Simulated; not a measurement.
Functionals compared on the (0001) surface of hcp Ti in its 1x1 cell, outermost plane spacing 2.33 Å in the ideal cut, in the program (plane waves, PAW). The structure was relaxed with PBE; the other rows are single points on it, each with its references at the same level. Cutoff 420 eV (500 eV for r2SCAN).

Set-up: 6 atoms, 11.6 Å thick at the start; mesh 15x15x1; 0.1 eV smearing; dipole correction on; all atoms relaxed; start symmetry kept, larger cells not searched; no spin, no spin-orbit, no U. These notes are the PBE run's.

```
functional  surface energy (J/m²)  work function of the top face (eV)  rough cost of the single point
----------  ---------------------  ----------------------------------  ------------------------------
PBE                          1.97                                4.38                               –
LDA                          2.16                                4.56         roughly 16 core-seconds
PBEsol                       2.13                                4.46         roughly 12 core-seconds
RPBE                         1.86                                4.28    very roughly 14 core-seconds
r2SCAN                       2.20                                4.51         roughly 40 core-seconds
```

The program is an electronic-structure code.
